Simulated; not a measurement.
Given:

```
CELL_PARAMETERS angstrom
      4.14779     0.00000     0.00000
      0.00000     4.12746     0.00000
      0.00000     0.00000     4.14779
ATOMIC_POSITIONS crystal
  Ca 0.00000 0.00000 0.00000
  B  0.20175 0.50000 0.50000
  B  0.79825 0.50000 0.50000
  B  0.50000 0.20157 0.50000
  B  0.50000 0.79843 0.50000
  B  0.50000 0.50000 0.20175
  B  0.50000 0.50000 0.79825
```

No spin polarisation.

All numbers come from PBE (PAW; 420 eV plane waves; without spin-orbit coupling). Settings: 8×8×8 k-points, 0.05 eV Fermi–Dirac smearing.

**Question.** Predict the pressure and band gap.

**Answer.** Pressure (mean of the normal stresses, compression positive): 0.7 GPa
Band gap: zero

A case with no gap was solved on a k-mesh chosen for an insulator, which is coarse for it. The cells carry an imposed strain or load. Whether these cells are dynamically stable was not tested. The final runs are not spin-polarised. The cell was made from CaB$_{6}$ (space group Pm-3m, No. 221) by this change: uniaxial strain ε_yy = −0.49 %. The zero or small gap of CaB6 can change with the level of theory.
